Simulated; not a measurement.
```xyz
1
Lattice="-1.3948 1.3948 1.3948 1.3948 -1.3948 1.3948 1.3948 1.3948 -1.3948" Properties=species:S:1:pos:R:3 pbc="T T T"
Fe     0.0000     0.0000     0.0000
```
The run started spin-polarised and ended ferromagnetic, with 2.54 μB per cell.

All values below come from r2SCAN, rigid bands (plane waves, PAW, scalar-relativistic). Condition of this run: functional r2SCAN on the same cell. Geometry: cell and atoms relaxed with PBEsol.

Q: Predict the product ρ₀λ of resistivity and mean free path that follows from the Fermi surface's area.

A: 6.6 ×10⁻¹⁶ Ω·m².

Q: And the Drude plasma energy and the root-mean-square Fermi velocity at 300 K?

A: 6.8 eV; 5.3e5 m/s.

A metal at this level (no band gap); rigid bands, thermally averaged at 300 K, both spins. The ferromagnetic order is imposed at its 0 K moment, whatever the Curie temperature. Spin-orbit coupling is left out. τ is one relaxation time for all states; the product of resistivity and mean free path takes one path for all states instead.
